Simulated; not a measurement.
**A computed series for TiB2: response to strain**

Start from TiB₂ (space group P6/mmm, No. 191; a = 2.9939 Å, c = 3.1595 Å).

Strains are applied to the cell and any free atomic positions relax.

All numbers come from LDA, no SOC.

Candidates:
(a) isotropic strain −2.00 %
(b) isotropic strain +1.00 %
(c) isotropic strain −1.50 %

Notes on the quantities. energy relative to the base: free energy F.

### Question
Order them by energy relative to the base, lowest first.

### Answer
(b) isotropic strain +1.00 % (+6.3 meV/atom), (c) isotropic strain −1.50 % (+15 meV/atom), (a) isotropic strain −2.00 % (+27 meV/atom)

A case with no gap was solved on a k-mesh chosen for an insulator, which is coarse for it. Whether these cells are dynamically stable was not tested. The final runs are not spin-polarised.
